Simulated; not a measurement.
# A computed series for AlN: response to strain

Take AlN in the wurtzite structure (space group P6_3mc, No. 186) as the base.

```
CELL_PARAMETERS angstrom
      3.12980     0.00000     0.00000
     -1.56490     2.71049     0.00000
      0.00000     0.00000     5.01733
ATOMIC_POSITIONS crystal
  Al 0.66667 0.33333 0.00337
  Al 0.33333 0.66667 0.50337
  N  0.66667 0.33333 0.62183
  N  0.33333 0.66667 0.12183
```

Cartesian axes are those of the cell as printed.

Strains are applied to the cell and any free atomic positions relax; under biaxial strain the out-of-plane vector relaxes too; under stress the whole cell relaxes.

Levels (PAW, earlier PAW set): PBE (420 eV, scalar-relativistic without spin-orbit coupling); r2SCAN (500 eV, no spin-orbit coupling).

The base cell above is that of PBE; each level relaxes its own structures.

| case | shift of the gap caused by the change, PBE | shift of the gap caused by the change, r2SCAN |
|---|---|---|
| biaxial strain −2.97 %, plane normal [001], relaxed out of plane | +0.37 eV | +0.42 eV |
| biaxial strain −0.22 %, plane normal [001], relaxed out of plane | +0.04 eV | +0.05 eV |
| biaxial strain +0.66 %, plane normal [001], relaxed out of plane | -0.13 eV | -0.14 eV |
| isotropic strain −3.19 % | +0.86 eV | +0.88 eV |
| isotropic strain +1.17 % | -0.30 eV | -0.31 eV |
| uniaxial strain ε_yy = +2.37 % | -0.26 eV | -0.28 eV |
| uniaxial strain ε_zz = +1.81 % | -0.08 eV | -0.08 eV |
| strain tensor (xx, yy, zz, yz, xz, xy) = (+0.02, −3.68, −0.79, −0.69, +0.67, +1.06) % | +0.35 eV | +0.39 eV |
| strain tensor (xx, yy, zz, yz, xz, xy) = (−0.13, −1.53, +0.93, −0.17, +0.49, +1.88) % | +0.03 eV | +0.05 eV |
| strain tensor (xx, yy, zz, yz, xz, xy) = (+1.19, +2.48, +0.63, −0.17, +1.28, −0.79) % | -0.45 eV | -0.47 eV |
| uniaxial stress, 1 GPa tension along z | 0.00 eV | 0.00 eV |
| uniaxial stress, 5 GPa tension along z | 0.00 eV | 0.00 eV |

The two levels differ by at most about 0.05 eV. Near ties aside, they put the cases in the same order.

Stability under load was not tested beyond the relaxation.
